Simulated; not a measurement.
# A computed series for SnO: pressure series

The reference is SnO in the litharge type structure (space group P4/nmm, No. 129; a = 3.7934 Å, c = 4.7643 Å; layered, stacked along the Cartesian z axis).

Cell and atoms are relaxed at each pressure.

Method: r2SCAN+rVV10, scalar-relativistic without spin-orbit coupling.

Computed cases, in order: pressure −2 GPa; pressure −1 GPa; 0 GPa (base); pressure 0.9 GPa; pressure 2.1 GPa; pressure 4.5 GPa; pressure 9 GPa; pressure 15 GPa; pressure 22.5 GPa; pressure 30 GPa.

Q: Between which two neighbouring cases does the band gap open or close?

A: Between 0 GPa (base) (0.009 eV, all but closed and smaller than the smearing of 0.05 eV) and pressure 0.9 GPa (zero). Most of the fall comes before, from 0.26 eV at −1 GPa. The whole series: pressure −2 GPa: 0.80 eV; pressure −1 GPa: 0.26 eV; 0 GPa (base): 0.009 eV; pressure 0.9 GPa: zero; pressure 2.1 GPa: zero; pressure 4.5 GPa: zero; pressure 9 GPa: zero; pressure 15 GPa: zero; pressure 22.5 GPa: zero; pressure 30 GPa: zero.

The mesh was chosen for an insulator and is coarse for the gapless case. Load acts through the strain it causes; cell and atoms are relaxed under it. Stability against distortions was not tested. No other phases were tried under pressure. All final runs are without spin polarisation. A zero or small gap of SnO can be the functional's error rather than a property of the material.
